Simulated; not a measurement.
The parent structure is Yb in the fcc (Cu type) structure (space group Fm-3m, No. 225; relaxed with 0.1 eV smearing).

```xyz
1
Lattice="0.0000 2.5337 2.5337 2.5337 0.0000 2.5337 2.5337 2.5337 0.0000" Properties=species:S:1:pos:R:3 pbc="T T T"
Yb     0.0000     0.0000     0.0000
```

Cartesian axes are those of the cell as printed.

All numbers come from PBEsol (plane waves to 420 eV, PAW, spin-orbit coupling left out), earlier PAW set.

Base values:

| Property | Result |
|---|---|
| Pressure | 0.0 GPa |
| Shortest interatomic distance | 358.3 pm |

Modification: the symmetric strain tensor [0.0061 -0.0006 0.0043; -0.0006 0.0265 0.0092; 0.0043 0.0092 -0.0083], atoms relaxed at fixed cell.

### Question
Estimate the effect on the energy relative to the base, pressure and shortest interatomic distance.

### Answer
The energy rises by 2.5 meV/atom; the pressure (mean of the normal stresses, compression positive) goes from zero to -0.5 GPa; the shortest interatomic distance decreases by 1.9 pm, from 358.3 pm to 356.4 pm.

The state of the 4f shell was not checked for lower solutions. Stability against distortions was not tested. Seeded moments were not kept for the base. All final runs are without spin polarisation.

The program is an electronic-structure code.
